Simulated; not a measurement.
Al (fcc), Σ19 (331) [1-10] symmetric tilt. One Ga atom replaces one Al atom in a bicrystal of 36 atoms (one solute to 36 Å² of one boundary, a high coverage); atoms relaxed, cell held. Energies count from the site farthest from both boundaries, which lies only 4.0 Å away; negative means that the solute is drawn to the site. The cell is neutral. k-points: Γ-centred 3×11×2 mesh; occupations: Fermi-Dirac, 0.10 eV; spin polarisation not allowed. Scalar-relativistic, no spin-orbit coupling.

Sites tried, by distance from the nearest boundary plane (Å): 0.00, 0.00, 1.31, 1.85.

Task: Does Ga segregate by PBE run with an electronic-structure code, and with what energy at each site?

Result: 0.00 Å: 1.63 eV; 0.00 Å: 1.63 eV; 1.31 Å: 1.52 eV; 1.85 Å: 1.58 eV. No site tried binds it by more than 0.05 eV.
